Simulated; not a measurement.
CsSnBr₃ (Pm-3m, No. 221, 5 atoms in the cell; start mp-27214) was calculated with r²SCAN (plane waves, PAW).

Numerical settings: plane-wave cutoff 560 eV, 6×6×6 k mesh, Fermi–Dirac smearing 0.01 eV, scalar-relativistic PAW data made under PBE.

Cell (relaxed at this level):

```xyz
5
Lattice="5.8298 0.0000 0.0000 0.0000 5.8298 0.0000 0.0000 0.0000 5.8298" Properties=species:S:1:pos:R:3 pbc="T T T"
Cs     0.0000     0.0000     0.0000
Sn     2.9149     2.9149     2.9149
Br     2.9149     0.0000     2.9149
Br     0.0000     2.9149     2.9149
Br     2.9149     2.9149     0.0000
```

Problem. Give the computed band gap and Γ–Γ gap.

Solution. 
band gap: 0.65 eV
Γ–Γ gap: 5.78 eV

Spin–orbit coupling is not included.

Computed values are for the static lattice.

It cost about 30 core-seconds (a rough figure) of CPU time.

A start named mp-… is a Materials Project structure, which need not be a measured phase.

The program is a code for electronic structure.
